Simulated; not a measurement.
# Response to strain in WC

The parent structure is WC (space group P-6m2, No. 187; a = 2.9225 Å, c = 2.8462 Å; relaxed with 0.1 eV smearing). Axes: x lies along a and z along c of the hexagonal cell.

Strains are applied to the cell and any free atomic positions relax.

Calculations: PBE (plane waves to 420 eV, PAW, spin-orbit coupling left out).

Notes on the quantities. pressure: mean of the normal stresses, compression positive; energy relative to the base: free energy F.

```
variant                         pressure  energy relative to the base  volume per atom
------------------------------  --------  ---------------------------  ---------------
base                             0.0 GPa                   0 meV/atom         10.53 Å³
uniaxial strain ε_xx = −3.00 %  12.0 GPa                 +22 meV/atom         10.21 Å³
uniaxial strain ε_xx = −2.50 %   9.9 GPa                 +15 meV/atom         10.26 Å³
uniaxial strain ε_xx = −2.00 %   7.8 GPa                +9.7 meV/atom         10.32 Å³
uniaxial strain ε_xx = −1.50 %   5.7 GPa                +5.4 meV/atom         10.37 Å³
uniaxial strain ε_xx = −1.00 %   3.8 GPa                +2.4 meV/atom         10.42 Å³
uniaxial strain ε_xx = +1.00 %  -3.5 GPa                +2.2 meV/atom         10.63 Å³
uniaxial strain ε_xx = +1.50 %  -5.2 GPa                +5.0 meV/atom         10.68 Å³
uniaxial strain ε_xx = +2.00 %  -6.9 GPa                +8.8 meV/atom         10.74 Å³
uniaxial strain ε_xx = +2.50 %  -8.4 GPa                 +14 meV/atom         10.79 Å³
```

Whether these cells are dynamically stable was not tested. The final runs are not spin-polarised.

The program is a quantum-chemistry and plane-wave code.
